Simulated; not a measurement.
Cell and atoms of amorphous Si25O58 on polar orthorhombic HfO2 (001): The frame is taken from a snapshot of dynamics held at 300 K (mean kinetic temperature of the stretch 317 K), run with the CHGNet potential and a short-range wall. O atoms were pushed apart under 1.9 Å during the dynamics, to hinder bonds among them. The film was packed at a set density and make-up, and crystal atoms are held in the hot stages. The stretch lasted under a few ps.

```xyz
171
Lattice="10.5877 0.0000 0.0000 0.0000 10.1382 0.0000 0.0000 0.0000 22.5602" Properties=species:S:1:pos:R:3 pbc="T T T"
Hf     2.7533     3.8854     1.0744
Hf     0.1909     1.5147     1.0716
Hf     2.7829     8.9313     1.0582
Hf     0.1502     6.3115     0.9825
Hf     8.2318     3.4793     0.9217
Hf     5.5820     1.2240     1.0525
Hf     8.1228     8.7313     1.0778
Hf     5.4602     6.1757     1.0035
Hf     5.1213     3.7192     3.5810
Hf     2.4743     1.3499     3.5810
Hf     5.1213     8.7883     3.5810
Hf     2.4743     6.4190     3.5810
Hf    10.4152     3.7192     3.5810
Hf     7.7682     1.3499     3.5810
Hf    10.4152     8.7883     3.5810
Hf     7.7682     6.4190     3.5810
Hf     2.8195     3.7192     6.1316
Hf     0.1726     1.3499     6.1316
Hf     2.8195     8.7883     6.1316
Hf     0.1726     6.4190     6.1316
Hf     8.1134     3.7192     6.1316
Hf     5.4665     1.3499     6.1316
Hf     8.1134     8.7883     6.1316
Hf     5.4665     6.4190     6.1316
Hf     5.1208     3.6892     8.6594
Hf     2.4453     1.6288     8.7277
Hf     5.0787     9.2224     8.9069
Hf     2.5568     6.4083     8.4276
Hf    10.3404     3.5918     8.8453
Hf     7.9070     1.4759     8.6699
Hf    10.4154     8.9384     8.4172
Hf     7.6337     6.2306     8.7072
O      4.5868     4.5427     0.4053
O      1.5738     0.1766    22.4349
O      4.2376     9.9923     0.4152
O      2.0896     5.6246     0.6695
O      9.8210     4.7216     0.5504
O      6.9752     0.0063     0.5381
O      9.8819     9.7312     0.5398
O      7.2176     5.1420     0.1313
O      1.3538     2.7511     2.3224
O      4.0111     2.2575     2.1940
O      1.4568     7.8855     2.3910
O      4.1319     7.3754     2.1785
O      6.6841     2.7551     2.1572
O      9.3385     2.3081     2.3710
O      6.7250     7.7152     2.3061
O      9.4711     7.4084     2.3271
O      3.3595     4.7264     2.8506
O      0.7126     0.3427     2.8506
O      3.3595     9.7955     2.8506
O      0.7126     5.4117     2.8506
O      8.6534     4.7264     2.8506
O      6.0064     0.3427     2.8506
O      8.6534     9.7955     2.8506
O      6.0064     5.4117     2.8506
O      1.2133     2.7231     4.8571
O      3.8603     2.3459     4.8571
O      1.2133     7.7922     4.8571
O      3.8603     7.4150     4.8571
O      6.5072     2.7231     4.8571
O      9.1541     2.3459     4.8571
O      6.5072     7.7922     4.8571
O      9.1541     7.4150     4.8571
O      4.5813     4.7264     5.4012
O      1.9344     0.3427     5.4012
O      4.5813     9.7955     5.4012
O      1.9344     5.4117     5.4012
O      9.8752     4.7264     5.4012
O      7.2282     0.3427     5.4012
O      9.8752     9.7955     5.4012
O      7.2282     5.4117     5.4012
O      1.4092     2.8648     7.3657
O      3.9447     2.2907     7.4284
O      1.3409     7.9017     7.3753
O      3.9845     7.4630     7.4187
O      6.5839     2.8987     7.5121
O      9.4018     2.3421     7.4525
O      6.5453     7.7514     7.6956
O      9.2567     7.4085     7.5151
O      3.4040     4.7030     8.0313
O      0.8020     0.5075     7.7602
O      3.3121     9.7578     8.1403
O      0.7306     5.5622     8.0031
O      8.6993     4.7529     7.8640
O      6.1345     0.4169     7.8822
O      8.7169     9.9244     7.8550
O      5.8751     5.3918     7.9664
Si     9.1111     9.8657    14.9065
Si     3.8115     8.1413    13.9000
Si     9.2929    10.0833    11.2119
Si     1.6584     2.5701    20.7388
Si     3.0333     2.6141    17.0475
Si     2.7689     2.4908    13.7634
Si    10.2591     9.5974    17.4891
Si     0.9004     4.3474    18.5290
Si     8.4210     7.1999    11.9975
Si     0.4238     9.2394    21.9436
Si     6.3403     3.8704    11.8162
Si     4.6162     1.5961    11.2704
Si     3.8873     5.2308    13.0407
Si     7.7801     6.3162    21.6342
Si     1.2045     8.9081    15.2565
Si     8.9346     4.6564    13.4149
Si     3.6164     7.3712    11.0624
Si     8.2550     4.6824    19.0055
Si    10.3008     2.0097    13.4508
Si     9.6981     0.8714    20.0245
Si     7.9752     5.8309    16.1802
Si     4.1842     1.9589    18.9782
Si     0.2626     6.8985    17.1963
Si     6.9263     2.0534    20.5039
Si     6.8103     8.0458    14.2935
O      3.7316     1.6979    12.6315
O      5.2635     8.6608    14.3448
O      9.0301     8.6962    12.0012
O      2.7190     9.0266    14.7434
O      1.0772     7.8290    22.2992
O      7.5481     3.3939    19.7575
O      6.9776     7.2151    12.8767
O      9.3866     1.3210    14.6009
O      3.6564     5.7884    11.5629
O      0.1609     2.0442    20.3560
O      3.3474     1.1371    17.7387
O      1.3184     1.7639    13.6448
O      7.4928     5.1874    17.5965
O     10.4882     9.1613    14.2997
O      3.0896     1.9204    20.2313
O      0.9209     9.9581    16.5043
O      6.4653     2.2724    22.0218
O      7.9558     0.3262    10.3544
O      3.8211     6.4749    14.1229
O      1.2225     5.8689    17.9655
O      9.7726     4.3251    18.6881
O      8.1147     6.7541    10.4850
O      7.6736     9.3609    14.3011
O      1.0989     7.3947    15.9075
O      9.9116     0.7473    18.4202
O      7.1158     7.1017    15.6439
O     10.4935     8.1072    18.2899
O      1.6002     2.7305    22.4029
O      1.1597     2.6506     9.8075
O      7.8562     4.1074    12.2967
O      9.5053     6.3436    16.4928
O     10.3849     9.5993    20.5068
O      5.9822     2.2310    11.7435
O      3.3454     2.5388    15.3754
O      8.1355     5.7856    20.1934
O      8.6781     2.9075     9.7839
O      1.5393     4.1087    19.9995
O     10.1364     3.6348    13.4207
O      4.8787     0.2147    10.5904
O      2.2717     7.4957    10.0077
O      9.3638     6.1103    12.7649
O      2.7906     4.0713    13.2936
O      9.0402     9.3536    16.4495
O      5.9584     4.3642    10.3202
O      3.9432     2.4500     9.9720
O      8.0881     0.9353    20.3099
O      3.5237     8.3893    12.2989
O      1.5212     3.3324    17.3420
O      9.8171     1.2311    12.0590
O      4.9388     7.5891    10.0805
O      9.0345     7.1654    22.3915
O      6.5093     7.3213    22.0309
O      4.2273     3.3432    18.0890
O      5.3886     4.5334    12.9631
O      8.2319     4.7715    14.9675
O      9.2910     2.1751    22.4307
O     10.5510     9.6150    10.1743
O      5.6138     1.5558    19.6648
```

The numbers are results of PBE, scalar-relativistic without spin-orbit coupling (plane waves to 420 eV, PAW), not measurements. Sampling: the zone centre alone; Fermi-Dirac width 0.05 eV; no spin polarisation.

Question: What static pressure (without the ions' kinetic part) does the frame have on this sampling and cutoff?

Answer: 0.68 GPa

Question: Give the forces on the atoms.

Answer: 
```tsv
atom	Fx	Fy	Fz
Hf1	1.52	1.15	0.07
Hf2	-0.90	-0.16	-1.38
Hf3	-0.36	-0.69	0.60
Hf4	1.00	0.58	0.53
Hf5	0.78	0.95	-0.87
Hf6	-0.97	0.38	-1.40
Hf7	0.08	-0.80	-0.40
Hf8	0.75	-0.33	-0.41
Hf9	-0.57	-0.43	-1.85
Hf10	-0.30	0.35	-0.55
Hf11	0.12	-0.27	-1.31
Hf12	-0.99	0.26	-1.98
Hf13	-0.64	1.14	-0.75
Hf14	0.18	-0.12	-0.98
Hf15	0.54	-0.40	-1.24
Hf16	1.12	-0.98	-1.11
Hf17	-0.44	-0.35	-1.11
Hf18	0.30	1.04	-2.38
Hf19	-0.03	0.49	-0.29
Hf20	-0.68	-0.46	-0.36
Hf21	0.66	0.77	-0.89
Hf22	-0.16	-0.25	-0.66
Hf23	-0.49	-0.15	0.02
Hf24	-0.33	0.61	0.50
Hf25	-1.17	0.67	-0.20
Hf26	-0.96	-0.54	-1.38
Hf27	-0.82	-1.13	-0.22
Hf28	-1.37	1.26	-0.93
Hf29	-0.40	0.17	-1.22
Hf30	-0.28	-0.59	0.86
Hf31	0.62	0.95	-1.25
Hf32	-1.04	0.41	-2.63
O33	-0.51	0.03	0.21
O34	0.48	-0.21	0.63
O35	0.21	-0.08	-0.32
O36	-0.63	0.41	-0.36
O37	-0.18	-1.29	-0.36
O38	0.85	-0.59	-0.43
O39	0.42	-0.43	-0.45
O40	0.35	-0.46	-0.03
O41	0.32	0.02	0.28
O42	-0.20	0.58	0.59
O43	0.20	-0.14	0.10
O44	-0.59	0.69	-0.78
O45	0.04	-0.53	1.27
O46	-0.02	-0.13	0.62
O47	0.18	0.41	-0.20
O48	-0.76	-0.02	0.51
O49	0.66	-0.14	2.15
O50	0.65	0.52	-0.09
O51	-0.21	-0.16	0.76
O52	0.16	-0.17	1.52
O53	-0.50	0.02	0.96
O54	-0.04	-0.42	2.03
O55	-0.32	0.13	0.92
O56	-0.06	-0.55	0.43
O57	0.39	0.03	0.16
O58	0.25	0.11	0.13
O59	0.21	-0.26	0.91
O60	0.27	0.06	-0.18
O61	0.01	-0.08	0.36
O62	-0.39	-0.01	0.78
O63	0.07	0.19	1.04
O64	-0.07	0.23	1.02
O65	0.09	0.20	0.36
O66	0.30	-0.12	-0.11
O67	0.01	0.34	0.42
O68	-0.07	0.16	0.80
O69	-0.13	0.08	0.45
O70	-0.20	0.07	0.19
O71	-0.49	-0.38	0.60
O72	-0.41	-0.02	0.65
O73	-0.13	0.00	0.10
O74	0.77	0.00	-0.44
O75	0.22	-0.11	0.24
O76	0.00	-0.56	-0.59
O77	1.14	-1.12	-0.19
O78	-0.09	-0.08	-0.48
O79	1.56	0.67	-0.63
O80	-0.21	-0.13	0.35
O81	0.47	-1.22	-0.03
O82	0.32	-1.81	2.27
O83	0.03	1.25	0.21
O84	-0.21	-1.00	0.72
O85	-0.51	0.94	0.47
O86	0.24	0.81	0.13
O87	0.76	-0.72	-0.57
O88	0.91	0.72	-0.65
Si89	0.19	-0.24	-0.14
Si90	0.00	-0.70	0.19
Si91	0.28	0.42	-1.03
Si92	-0.57	1.52	-0.15
Si93	-0.28	0.82	-1.71
Si94	1.47	0.13	0.30
Si95	0.08	-0.29	1.72
Si96	-1.40	0.69	-0.53
Si97	-1.10	0.34	1.26
Si98	-1.39	0.37	0.69
Si99	-0.45	-1.31	0.75
Si100	-1.17	0.89	0.80
Si101	1.15	-0.67	1.02
Si102	-0.40	1.17	3.10
Si103	-0.67	-0.80	1.58
Si104	-2.86	1.29	0.91
Si105	0.07	-0.47	-1.72
Si106	-1.32	-1.09	0.13
Si107	0.12	-0.95	-1.21
Si108	-0.53	-0.43	-0.33
Si109	1.89	0.35	0.25
Si110	0.37	-0.87	1.37
Si111	-0.70	0.37	0.14
Si112	0.46	0.75	-0.86
Si113	-2.15	-1.47	0.82
O114	-1.48	0.00	1.23
O115	0.90	-0.41	0.15
O116	0.04	-0.52	0.50
O117	0.43	-0.19	-1.00
O118	0.88	0.12	-0.39
O119	-0.33	0.17	-0.49
O120	0.96	0.31	-0.05
O121	-0.59	-0.04	0.72
O122	-0.83	1.48	-1.45
O123	1.12	0.03	0.04
O124	0.38	0.14	0.56
O125	-0.03	0.28	0.34
O126	-0.25	-0.48	0.80
O127	0.19	-0.24	-0.75
O128	-0.81	0.36	0.44
O129	0.98	0.15	-0.06
O130	0.01	1.04	0.59
O131	0.38	-0.09	-0.11
O132	-0.35	0.26	-0.31
O133	0.01	-1.41	0.78
O134	2.64	-0.38	-0.69
O135	0.41	-0.06	0.06
O136	1.97	1.78	0.06
O137	0.74	0.95	-0.81
O138	-0.06	-0.86	-1.26
O139	-0.71	0.43	-0.96
O140	0.04	1.27	-1.62
O141	0.24	-0.35	-1.82
O142	-0.23	-0.16	1.19
O143	0.13	-0.07	0.37
O144	-0.27	-0.16	0.35
O145	-0.13	-0.37	0.55
O146	2.24	1.80	0.16
O147	-0.98	-0.14	0.14
O148	0.19	0.80	-1.02
O149	1.16	0.48	-0.11
O150	0.60	-1.00	0.31
O151	0.97	-1.12	0.11
O152	-0.03	-2.30	-1.22
O153	1.23	-0.29	2.19
O154	0.63	-0.04	0.37
O155	-0.55	-0.43	0.48
O156	-0.99	0.59	-0.28
O157	0.92	0.50	0.13
O158	0.09	-0.02	0.87
O159	1.08	-0.50	-0.14
O160	-0.25	0.19	0.59
O161	0.90	-0.53	0.36
O162	0.32	0.23	0.82
O163	-0.96	-0.45	1.07
O164	-0.91	0.05	-1.10
O165	-0.38	0.09	0.08
O166	-1.11	0.15	-1.08
O167	-0.70	0.40	0.44
O168	0.39	-0.55	-2.09
O169	0.31	-0.14	0.87
O170	-0.76	0.31	1.60
O171	-1.23	-0.17	-1.15
```
(forces in eV/Å)
